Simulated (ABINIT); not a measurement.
# Short convergence ladders for InAs (R3m, 2 atoms in the cell)

```
InAs
1.0
    0.00000     3.02091     3.02091
    3.02091     0.00000     3.02091
    3.02091     3.02091     0.00000
In As
1 1
Direct
  0.00478   0.00478   0.00478
  0.25000   0.25000   0.25000
```

Base method: LDA (PW92), PAW (JTH v2.0 LDA PAW) (plane waves; ABINIT).

Base settings: pseudos = [In.LDA_PW-JTH.xml, As.LDA_PW-JTH.xml]; ecut = 20 Ha; pawecutdg = 40 Ha; pawxcdev = 0; occopt = 3; tsmear = 0.00183747 Ha; ngkpt = 3 3 3; nshiftk = 1; shiftk = 0 0 0; potentials = JTH v2.0 LDA PAW.

The count of work is k-points × plane waves × bands × iterations; it is no time. 

**The k-point mesh**

Only quantities that move along the ladder and can be compared are tabulated.

```tsv
ngkpt	free energy less the last step's (meV/atom)	pressure (GPa)	largest difference of a force vector from the last step's (eV/Å)	count of work / last
2 2 2	988.13	6.61	0.191	0.0041
3 3 3	235.13	1.00	0.057	0.010
5 5 5	25.10	-0.60	0.012	0.033
7 7 7	4.38	-0.77	0.004	0.075
9 9 9	0.98	-0.79	0.002	0.15
12 12 12	0.11	-0.80	0.000	0.33
18 18 18	0.00	-0.80	0.000	1.0
```

Coarsest ngkpt that holds the free energy within 0.5 meV/atom of the last step, with all finer ones: 12 12 12, at 0.33 of the last step's count of work; the step before is off by 0.98 meV/atom.

Coarsest ngkpt that holds the forces within 0.005 eV/Å of the last step, with all finer ones: 7 7 7, at 0.075 of the last step's count of work; the step before is off by 0.012 eV/Å.

Coarsest ngkpt that holds the pressure within 0.1 GPa of the last step, with all finer ones: 7 7 7, at 0.075 of the last step's count of work; the step before is off by 0.20 GPa.

**The k-point mesh at a smearing width of 0.3 eV**

In this ladder: tsmear = 0.0110248 Ha.

Only quantities that move along the ladder and can be compared are tabulated.

```csv
ngkpt,free energy less the last step's (meV/atom),pressure (GPa),largest difference of a force vector from the last step's (eV/Å),count of work / last
4 4 4,59.18,0.07,0.009,0.041
6 6 6,6.16,-0.49,0.003,0.093
7 7 7,2.08,-0.54,0.002,0.13
9 9 9,0.24,-0.58,0.001,0.25
10 10 10,0.12,-0.59,0.000,0.34
15 15 15,0.00,-0.59,0.000,1.0
```

Coarsest ngkpt that holds the forces within 0.005 eV/Å of the last step, with all finer ones: 6 6 6, at 0.093 of the last step's count of work; the step before is off by 0.009 eV/Å.

Coarsest ngkpt that holds the free energy within 0.5 meV/atom of the last step, with all finer ones: 9 9 9, at 0.25 of the last step's count of work; the step before is off by 2.1 meV/atom.

Coarsest ngkpt that holds the pressure within 0.05 GPa of the last step, with all finer ones: 7 7 7, at 0.13 of the last step's count of work; the step before is off by 0.10 GPa.

**The width of Methfessel-Paxton smearing**

In this ladder: occopt = 6; ngkpt = 5 5 5.

Narrow widths need finer meshes than wide ones. In the first ladder, at a narrow Fermi-Dirac width, this mesh leaves the free energy 25 meV/atom off its finest step, more than any difference below. The differences thus mix the effect of the width with mesh error and hold for this mesh only.

Only quantities that move along the ladder and can be compared are tabulated; pressure and forces are left out, as mesh noise rules them at narrow widths.

| tsmear | free energy less the last step's (meV/atom) |
|---|---|
| 0.0367493 Ha | 16.31 |
| 0.0183747 Ha | 1.86 |
| 0.0110248 Ha | -0.07 |
| 0.00734986 Ha | -0.27 |
| 0.00367493 Ha | -0.11 |
| 0.00183747 Ha | 0.00 |

Widest tsmear that holds the free energy within 2 meV/atom of the last step on this mesh, with all finer ones: 0.0183747 Ha (no proof that this width is converged on a dense mesh); the step before is off by 16 meV/atom.

On the base run: the starting cell has typed, rounded lattice constants, without a prior relaxation at this level. Its lattice was rescaled by up to half a per cent. One atom was moved a little off its site on purpose. The run gives no clean gap (levels at the Fermi energy touch, overlap or are partly filled at this smearing), which alone does not show that the compound is a metal. Without a gap this mesh is coarse (it stands for a supercell whose shortest vector is 13 Å).

Left out of this page: 2 runs of the series outside the window shown, repeating another row's setting, or not comparable.
